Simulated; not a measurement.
Start of a relaxation of rock-salt MgO (0 0 1) on germanium (0 0 1) (film strained to the substrate, faces as cut), prepared with a machine-learned potential:

```xyz
36
Lattice="4.0729 0.0000 0.0010 0.0000 4.0729 0.0010 -1.3495 0.6870 32.4630" Properties=species:S:1:pos:R:3 pbc="T T T"
Ge     0.0339     4.0475     2.9874
Ge     2.0705     4.2083     1.6088
Ge     2.0384     2.0354     5.8150
Ge     0.0021     2.0119     4.3766
Ge    -0.0016     4.0762     8.6737
Ge     2.0346     4.0730     7.2459
Ge     2.0384     2.0401    11.5264
Ge     0.0025     2.0390    10.1003
Ge     0.0039     4.0768    14.3862
Ge     2.0406     4.0762    12.9560
Ge     2.0403     2.0406    17.1453
Ge     0.0040     2.0401    15.7684
Mg     3.0598     1.0224    22.3143
Mg     1.0228     3.0595    22.3144
Mg     1.0263     1.0263    20.1128
Mg     3.0582     3.0578    20.1138
Mg    -1.0145     1.0208    26.7333
Mg     1.0217     3.0578    26.7351
Mg     1.0227     1.0222    24.5261
Mg    -1.0142     3.0581    24.5282
Mg    -1.0161     1.0173    31.1518
Mg     1.0174     3.0554    31.1620
Mg     1.0219     1.0206    28.9400
Mg    -1.0154     3.0566    28.9554
O      1.0232     1.0229    22.3407
O      3.0594     3.0590    22.3431
O      3.0650     1.0191    20.1421
O      1.0194     3.0650    20.1421
O      1.0218     1.0211    26.7296
O     -1.0146     3.0573    26.7345
O     -1.0138     1.0217    24.5346
O      1.0223     3.0587    24.5357
O      1.0235     1.0208    31.0920
O     -1.0187     3.0526    31.1585
O     -1.0144     1.0201    28.9249
O      1.0211     3.0570    28.9264
```

These are PBE (plane waves to 420 eV, PAW) values and carry that method's errors. No spin–orbit coupling; the runs are not spin-polarised. Its k-point mesh 6×6×1, Fermi–Dirac width 0.05 eV.

Held fixed: cell quantities a, b, gamma; free forces relaxed under 0.04 eV/Å.

Task: What does it relax into, and how much energy is released?

Result: The energy falls by 0.832 eV, and the end has space group P1.

```xyz
36
Lattice="4.0721 0.0008 0.0842 0.0009 4.0721 -0.0825 -0.6859 0.0214 31.1599" Properties=species:S:1:pos:R:3 pbc="T T T"
Ge     0.1166     4.1113     2.3840
Ge     2.1739     5.1903     1.4195
Ge     2.0893     2.2341     5.4127
Ge     0.0835     2.1465     3.9243
Ge    -0.0099     4.3217     8.2079
Ge     2.0565     4.3015     6.8102
Ge     1.9616     2.3317    11.1716
Ge    -0.0438     2.3159     9.6898
Ge    -0.1373     4.4758    13.9749
Ge     1.9296     4.3983    12.5690
Ge     1.8324     1.4318    16.5652
Ge    -0.1815     2.5108    15.5152
Mg     3.7660     0.2078    21.3613
Mg     1.7294     2.2429    21.3277
Mg     1.7765     0.1536    19.1142
Mg     3.8128     2.2020    19.1323
Mg    -0.3993     0.2963    25.6938
Mg     1.6370     2.3333    25.7001
Mg     1.6831     0.2517    23.5380
Mg    -0.3526     2.2878    23.4603
Mg    -0.4918     0.3828    30.1079
Mg     1.5444     2.4325    30.1249
Mg     1.5911     0.3428    27.9093
Mg    -0.4456     2.3775    27.8774
O      1.7295     0.2066    21.3430
O      3.7660     2.2442    21.3400
O      3.8107     0.1660    19.2440
O      1.7788     2.2017    19.0004
O      1.6366     0.2972    25.7400
O     -0.3989     2.3324    25.6504
O     -0.3531     0.2517    23.5020
O      1.6835     2.2879    23.4964
O      1.5423     0.3836    30.2413
O     -0.4899     2.4187    29.9918
O     -0.4456     0.3411    27.8971
O      1.5909     2.3791    27.8946
```
